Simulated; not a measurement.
# hcp Y (0 0 1) on zinc-blende BN (1 1 0) (film strained to the substrate, started from cuts of the bulks and a machine-learned relaxation)

A periodic stack without vacuum, hcp Y (0 0 1) on zinc-blende BN (1 1 0) (film strained to the substrate, started from cuts of the bulks and a machine-learned relaxation): substrate slab B60N60, film Y16, surface cells [[0, 5], [-1, 0]] and [[-2, 2], [-1, -1]], film strained by -0.9 and +1.1 %, outermost planes BN/BN and Y/Y as cut, which need not be the usual terminations and can put a slab off its formula.

The start was prepared with a machine-learned potential, and the result is one local minimum, with the in-plane cell held and forces under 0.04 eV/Å; the film can end far from its bulk form.

Computed with PBE (plane waves to 420 eV, PAW). Scalar-relativistic, without spin–orbit coupling; the runs are not spin-polarised; PBE gaps are too small against experiment. Its k-point mesh 2×7×1, Fermi–Dirac width 0.05 eV.

The interface area is 46.5 Å² and the period is 26.82 Å. The gaps between the outermost planes at the two interfaces is 1.86 and 1.86 Å and the B–Y contacts across the interfaces within 1.22 times the sum of covalent radii is 24, mean 2.93 Å. The N–Y contacts across the interfaces within 1.22 times the sum of covalent radii is 14, mean 2.52 Å. The hole barrier (PBE) is 2.09 eV and the electron barrier (PBE) comes out as 2.37 eV.

```yaml
crystal:
  lattice:
    - [12.81493, 0.00041, 0.14364]
    - [0.00009, 3.62479, -0.01898]
    - [0.51543, 0.16113, 26.82312]
  atoms:
    - { symbol: B, position: [0.26221, 0.94441, 0.08708] }
    - { symbol: B, position: [0.45909, 0.94329, 0.08697] }
    - { symbol: B, position: [0.66088, 0.93784, 0.08581] }
    - { symbol: B, position: [0.86102, 0.93456, 0.08549] }
    - { symbol: B, position: [0.06067, 0.93930, 0.08627] }
    - { symbol: B, position: [0.36304, 0.44677, 0.04201] }
    - { symbol: B, position: [0.55999, 0.48832, 0.04572] }
    - { symbol: B, position: [0.76469, 0.45310, 0.03974] }
    - { symbol: B, position: [0.96402, 0.44750, 0.04010] }
    - { symbol: B, position: [0.16605, 0.49458, 0.04777] }
    - { symbol: B, position: [0.05431, 0.93763, 0.18244] }
    - { symbol: B, position: [0.25476, 0.93834, 0.18310] }
    - { symbol: B, position: [0.45454, 0.93781, 0.18298] }
    - { symbol: B, position: [0.65482, 0.93698, 0.18219] }
    - { symbol: B, position: [0.85455, 0.93486, 0.18203] }
    - { symbol: B, position: [0.15781, 0.44182, 0.13583] }
    - { symbol: B, position: [0.35765, 0.44024, 0.13550] }
    - { symbol: B, position: [0.55744, 0.44063, 0.13524] }
    - { symbol: B, position: [0.75787, 0.43515, 0.13395] }
    - { symbol: B, position: [0.95748, 0.43552, 0.13421] }
    - { symbol: B, position: [0.84840, 0.93637, 0.27779] }
    - { symbol: B, position: [0.04839, 0.93695, 0.27804] }
    - { symbol: B, position: [0.24849, 0.93693, 0.27851] }
    - { symbol: B, position: [0.44850, 0.93669, 0.27850] }
    - { symbol: B, position: [0.64848, 0.93659, 0.27800] }
    - { symbol: B, position: [0.95140, 0.43653, 0.23003] }
    - { symbol: B, position: [0.15147, 0.43777, 0.23064] }
    - { symbol: B, position: [0.35158, 0.43747, 0.23083] }
    - { symbol: B, position: [0.55160, 0.43732, 0.23047] }
    - { symbol: B, position: [0.75157, 0.43627, 0.22994] }
    - { symbol: B, position: [0.64224, 0.93657, 0.37365] }
    - { symbol: B, position: [0.84226, 0.93674, 0.37330] }
    - { symbol: B, position: [0.04236, 0.93703, 0.37348] }
    - { symbol: B, position: [0.24244, 0.93577, 0.37409] }
    - { symbol: B, position: [0.44226, 0.93552, 0.37419] }
    - { symbol: B, position: [0.74534, 0.43645, 0.32563] }
    - { symbol: B, position: [0.94535, 0.43669, 0.32561] }
    - { symbol: B, position: [0.14544, 0.43670, 0.32609] }
    - { symbol: B, position: [0.34543, 0.43611, 0.32634] }
    - { symbol: B, position: [0.54535, 0.43633, 0.32613] }
    - { symbol: B, position: [0.43598, 0.93343, 0.47018] }
    - { symbol: B, position: [0.63640, 0.93882, 0.46889] }
    - { symbol: B, position: [0.83618, 0.93848, 0.46863] }
    - { symbol: B, position: [0.03601, 0.94010, 0.46829] }
    - { symbol: B, position: [0.23634, 0.93378, 0.46993] }
    - { symbol: B, position: [0.53902, 0.43572, 0.42194] }
    - { symbol: B, position: [0.73930, 0.43657, 0.42115] }
    - { symbol: B, position: [0.93908, 0.43711, 0.42103] }
    - { symbol: B, position: [0.13952, 0.43638, 0.42169] }
    - { symbol: B, position: [0.33929, 0.43362, 0.42210] }
    - { symbol: B, position: [0.22982, 0.94479, 0.56404] }
    - { symbol: B, position: [0.42911, 0.95036, 0.56440] }
    - { symbol: B, position: [0.63385, 0.98553, 0.55841] }
    - { symbol: B, position: [0.83081, 0.94405, 0.56213] }
    - { symbol: B, position: [0.02780, 0.99205, 0.55635] }
    - { symbol: B, position: [0.33282, 0.43242, 0.51863] }
    - { symbol: B, position: [0.53297, 0.43549, 0.51833] }
    - { symbol: B, position: [0.73476, 0.44097, 0.51716] }
    - { symbol: B, position: [0.93162, 0.44219, 0.51704] }
    - { symbol: B, position: [0.13316, 0.43708, 0.51787] }
    - { symbol: N, position: [0.46160, 0.68999, 0.04122] }
    - { symbol: N, position: [0.66203, 0.67268, 0.03687] }
    - { symbol: N, position: [0.86435, 0.67617, 0.04068] }
    - { symbol: N, position: [0.06617, 0.67458, 0.03711] }
    - { symbol: N, position: [0.26471, 0.69208, 0.04057] }
    - { symbol: N, position: [0.36040, 0.18800, 0.08783] }
    - { symbol: N, position: [0.56020, 0.18693, 0.08614] }
    - { symbol: N, position: [0.76041, 0.18092, 0.08549] }
    - { symbol: N, position: [0.96160, 0.18091, 0.08590] }
    - { symbol: N, position: [0.16124, 0.18866, 0.08677] }
    - { symbol: N, position: [0.25757, 0.69011, 0.13554] }
    - { symbol: N, position: [0.45763, 0.68958, 0.13546] }
    - { symbol: N, position: [0.65758, 0.68668, 0.13410] }
    - { symbol: N, position: [0.85770, 0.68486, 0.13439] }
    - { symbol: N, position: [0.05783, 0.68739, 0.13443] }
    - { symbol: N, position: [0.15450, 0.18765, 0.18281] }
    - { symbol: N, position: [0.35459, 0.18827, 0.18315] }
    - { symbol: N, position: [0.55470, 0.18718, 0.18255] }
    - { symbol: N, position: [0.75459, 0.18579, 0.18201] }
    - { symbol: N, position: [0.95460, 0.18612, 0.18217] }
    - { symbol: N, position: [0.05147, 0.68698, 0.23023] }
    - { symbol: N, position: [0.25147, 0.68754, 0.23081] }
    - { symbol: N, position: [0.45160, 0.68734, 0.23077] }
    - { symbol: N, position: [0.65158, 0.68666, 0.23010] }
    - { symbol: N, position: [0.85150, 0.68628, 0.23003] }
    - { symbol: N, position: [0.94844, 0.18662, 0.27785] }
    - { symbol: N, position: [0.14842, 0.18691, 0.27831] }
    - { symbol: N, position: [0.34848, 0.18681, 0.27856] }
    - { symbol: N, position: [0.54851, 0.18664, 0.27826] }
    - { symbol: N, position: [0.74843, 0.18646, 0.27781] }
    - { symbol: N, position: [0.84536, 0.68657, 0.32557] }
    - { symbol: N, position: [0.04542, 0.68667, 0.32582] }
    - { symbol: N, position: [0.24539, 0.68636, 0.32628] }
    - { symbol: N, position: [0.44541, 0.68621, 0.32632] }
    - { symbol: N, position: [0.64533, 0.68639, 0.32586] }
    - { symbol: N, position: [0.74223, 0.18660, 0.37336] }
    - { symbol: N, position: [0.94236, 0.18680, 0.37332] }
    - { symbol: N, position: [0.14237, 0.18624, 0.37390] }
    - { symbol: N, position: [0.34234, 0.18553, 0.37410] }
    - { symbol: N, position: [0.54226, 0.18591, 0.37402] }
    - { symbol: N, position: [0.63914, 0.68594, 0.42158] }
    - { symbol: N, position: [0.83925, 0.68702, 0.42097] }
    - { symbol: N, position: [0.03933, 0.68642, 0.42131] }
    - { symbol: N, position: [0.23923, 0.68489, 0.42196] }
    - { symbol: N, position: [0.43925, 0.68454, 0.42211] }
    - { symbol: N, position: [0.53626, 0.18490, 0.47003] }
    - { symbol: N, position: [0.73621, 0.18780, 0.46867] }
    - { symbol: N, position: [0.93626, 0.18837, 0.46858] }
    - { symbol: N, position: [0.13600, 0.18568, 0.46970] }
    - { symbol: N, position: [0.33614, 0.18314, 0.46973] }
    - { symbol: N, position: [0.43344, 0.67867, 0.51864] }
    - { symbol: N, position: [0.63365, 0.68463, 0.51798] }
    - { symbol: N, position: [0.83343, 0.68576, 0.51630] }
    - { symbol: N, position: [0.03259, 0.68646, 0.51735] }
    - { symbol: N, position: [0.23223, 0.67870, 0.51823] }
    - { symbol: N, position: [0.32947, 0.17349, 0.56342] }
    - { symbol: N, position: [0.53181, 0.16989, 0.56728] }
    - { symbol: N, position: [0.73225, 0.18718, 0.56291] }
    - { symbol: N, position: [0.92914, 0.18938, 0.56354] }
    - { symbol: N, position: [0.12767, 0.17200, 0.56703] }
    - { symbol: Y, position: [0.81682, 0.31276, 0.63893] }
    - { symbol: Y, position: [0.31157, 0.22350, 0.64528] }
    - { symbol: Y, position: [0.54808, 0.62364, 0.63717] }
    - { symbol: Y, position: [0.08469, 0.64860, 0.63658] }
    - { symbol: Y, position: [0.63976, 0.17514, 0.74730] }
    - { symbol: Y, position: [0.14279, 0.19614, 0.74950] }
    - { symbol: Y, position: [0.39423, 0.72215, 0.75388] }
    - { symbol: Y, position: [0.89729, 0.74168, 0.74779] }
    - { symbol: Y, position: [0.79987, 0.22144, 0.85008] }
    - { symbol: Y, position: [0.29673, 0.24269, 0.85620] }
    - { symbol: Y, position: [0.55416, 0.67604, 0.85683] }
    - { symbol: Y, position: [0.05125, 0.69663, 0.85463] }
    - { symbol: Y, position: [0.64575, 0.12586, 0.96692] }
    - { symbol: Y, position: [0.10929, 0.15080, 0.96757] }
    - { symbol: Y, position: [0.37721, 0.81542, 0.96515] }
    - { symbol: Y, position: [0.88229, 0.72614, 0.95879] }
```
